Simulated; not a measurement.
Some atoms of an NVE trajectory of CoSi (B20 type), cell Co32Si32, started from the crystal, held near 4 GPa [in the run: it stayed crystalline; mean temperature 300 K (target 300 K); density 6.70 g/cm³]; time step 2.0 fs, velocity Verlet. Computed with PBE (plane waves, PAW). On the run's last frame a denser k-mesh moved the forces by 0.017 eV/Å rms, the static pressure by -0.02 GPa and the free energy by -2 meV/atom, which is about how far such values are converged.

| atom | mass (u) | x y z (Å) | v (Å/fs) | F (eV/Å) |
|---|---|---|---|---|
| Co15 | 58.933 | 0.66879 0.60680 5.03470 | -0.000765 -0.003226 -0.002689 | -0.3498 -0.2203 -0.6152 |
| Si43 | 28.085 | 8.18134 3.77590 8.11541 | -0.001449 -0.000491 0.004560 | 0.5028 -0.6625 0.0199 |
| Co55 | 58.933 | 5.12306 5.09066 0.57532 | 0.000013 0.001782 0.000046 | 0.2095 -0.3034 -0.1437 |
| Si58 | 28.085 | 7.38267 5.07217 5.88952 | 0.003409 -0.002440 0.000795 | -0.2242 0.3730 0.2287 |

Q: Give their positions one step later.

A: x' = x + vΔt + FΔt²/(2m), with 1 eV/(Å·u) = 0.0096485 Å/fs².
| atom | x' y' z' (Å) |
|---|---|
| Co15 | 0.66714 0.60027 5.02912 |
| Si43 | 8.17878 3.77446 8.12455 |
| Co55 | 5.12316 5.09412 0.57536 |
| Si58 | 7.38934 5.06755 5.89127 |
